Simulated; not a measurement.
# CsCl-type PdAl (model structure)

Method: PBE-D4 (plane waves, PAW).

Run with plane-wave cutoff 500 eV, 18×18×18 k mesh, Fermi–Dirac smearing 0.1 eV, scalar-relativistic PAW data made under PBE.

Cell (relaxed at this level):

```cif
data_AlPd
_chemical_formula_sum 'Al1 Pd1'
_space_group_name_H-M_alt 'P 1'
_space_group_IT_number 1
_cell_length_a 3.04514
_cell_length_b 3.04514
_cell_length_c 3.04514
_cell_angle_alpha 90.000
_cell_angle_beta 90.000
_cell_angle_gamma 90.000
loop_
_space_group_symop_operation_xyz
  'x, y, z'
loop_
_atom_site_label
_atom_site_type_symbol
_atom_site_fract_x
_atom_site_fract_y
_atom_site_fract_z
_atom_site_occupancy
Al1 Al 0.50000 0.50000 0.50000 1
Pd1 Pd 0.00000 0.00000 0.00000 1
```

```
Quantity  Result
--------  ------
band gap    none
```

Note: the relaxation could raise the start's symmetry but not lower it, so the cell can be a saddle point.

Spin–orbit coupling is not included.

The computed numbers hold no vibrational or temperature effects.

A model structure was made by putting elements into a prototype or built by hand; it is no filed structure, need not be a known phase, and can be a saddle point held by its symmetry.

The program is a code for electronic structure.
